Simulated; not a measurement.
## How far PBE and PBEsol part for Cr, Cr → Fe

Base system: Cr in the bcc (W type) structure (space group Im-3m, No. 229; a = 2.848 Å; non-magnetic).

(Cell as relaxed with PBE.)

Levels (PAW): PBE (420 eV, spin-orbit coupling left out); PBEsol (420 eV, no SOC).

Each level relaxes its own structure.

```csv
base,PBE,PBEsol
volume per atom,11.55 Å³,11.14 Å³
lattice parameter a,2.848 Å,2.814 Å
band gap,zero,zero
```

It is then changed as follows: Fe takes the place of Cr on all its sites; the structure is relaxed again.

```tsv
quantity	PBE	PBEsol
largest site moment	2.22 μB	___
lattice parameter a	2.832 Å	___
magnetic state	ferromagnetic	___
```

**Question.** What does PBEsol give?

**Answer.** 
- largest site moment, PBEsol: 2.12 μB
- lattice parameter a, PBEsol: 2.787 Å
- magnetic state, PBEsol: ferromagnetic

PBE's largest site moment lies 0.10 μB above PBEsol's; PBE's lattice parameter a lies 0.045 Å above PBEsol's (1.6 %); the two agree on the magnetic state. Neither level is exact; PBEsol is the comparison here, not a measurement.

Other magnetic orders, which the real material may have, were not ruled out. Stability against distortions was not tested. Seeded moments were not kept for the base. Spin-polarised in the final run: PBE Fe and PBEsol Fe; the other runs are not. Real Cr is antiferromagnetic at low temperature and ambient pressure, an order that this cell doesn't hold.
